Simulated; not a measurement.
## Step by step: energy change on adding I to slab B from I (Cmce)

Consider the energy change on adding I to slab B from I (Cmce). Reaction: cell B + I (Cmce) → cell A. A negative value means that the right-hand side lies lower.

A: a slab of Ag (fcc, Fm-3m) cut along (111), 13 atoms, hexagonal cell of 4.99 Å (21.6 Å²), symmetry P31m within 0.02 Å, 9.4 Å thick under 16 Å of vacuum, in-plane vectors held at the crystal's; planes from bottom to top: Ag3 × 4 | I, its two faces unlike (dipole correction applied); added, foreign or displaced atoms, above the top plane: I bound to 3 Ag at 2.88 Å; against B it holds I more, on a cell with three atoms a plane. Spin state of A with PBE: run without spin.

B: a slab of Ag (fcc, Fm-3m) cut along (111), 12 atoms, hexagonal cell of 4.99 Å (21.6 Å²), symmetry P-3m1 within 0.02 Å, 7.1 Å thick under 16 Å of vacuum, in-plane vectors held at the crystal's; planes from bottom to top: Ag3 × 4; all atoms within 0.5 Å of the crystal's sites, so no reconstruction; spin state with PBE: run without spin.

Setting: static, neutral cells (PAW) whose structures rest at the PBE+D3(BJ) level. The program runs with its PAW set soft_1. Other levels take these structures. The lattices are those relaxed with PBE+D3(BJ), so at other levels the solids can be strained. Space groups of crystals are read within 0.01 Å. Spin-orbit coupling is left out. Cell A has symmetry P31m within 0.02 Å and got no random move, so less symmetric positions, which may lie lower, weren't tried.

Total energies of the cells in eV, at zero smearing width. They compare only within one column; the weights balance every element.

```tsv
cell	atoms	weight	r2SCAN+D4
A: Ag(111) slab with I	13	+1	-98777.05495
B: Ag(111) slab	12	−1	-91247.35408
I (Cmce)	4	−1/4	-30112.90000
```

r2SCAN+D4: (-98777.05495) − (-91247.35408) − 1/4 × (-30112.90000) = -1.476 eV.

What follows from the r2SCAN+D4 value: Per mole of the reaction as written, -1.476 eV × 96.485 = -142.4 kJ.
